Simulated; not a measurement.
Defect migration in CaS (Fm-3m): interstitial Cu, charge state +1. Method: PBE, PAW (plane waves to 420 eV).

64-site cell at the relaxed PBE lattice, the Γ point alone, smearing 0.01 eV, spin-restricted, no finite-size correction. No zero-point or tunnelling terms. The charge state is imposed; whether it is stable for some Fermi level was not computed. Sites that were not tried may lie lower.

Barriers: single points on a 2×2×2 k-point mesh shifted by half a step at the bands' geometries.

The step: Cu moves alone to another site. Atoms about the jump, Cartesian Å from the middle of the jump, before and after:

| atom | x0 | y0 | z0 | x1 | y1 | z1 |
|---|---|---|---|---|---|---|
| Cu1 | -1.43 | 0.00 | 0.00 | 1.43 | 0.00 | 0.00 |
| S2 | -0.06 | -1.36 | -1.36 | 0.06 | -1.36 | -1.36 |
| S3 | -0.06 | 1.36 | 1.36 | 0.06 | 1.36 | 1.36 |
| Ca4 | 0.16 | -1.59 | 1.59 | -0.16 | -1.59 | 1.59 |
| Ca5 | 0.16 | 1.59 | -1.59 | -0.16 | 1.59 | -1.59 |

Q: Give the saddle-point geometry and the barrier.

A: 
| atom | x | y | z |
|---|---|---|---|
| Cu1 | 0.00 | 0.00 | 0.00 |
| S2 | 0.00 | -1.49 | -1.50 |
| S3 | 0.00 | 1.50 | 1.49 |
| Ca4 | 0.00 | -1.81 | 1.81 |
| Ca5 | 0.00 | 1.82 | -1.82 |
It lies 0.94 eV above the start and 0.94 eV above the end. The program found a first-order saddle point.
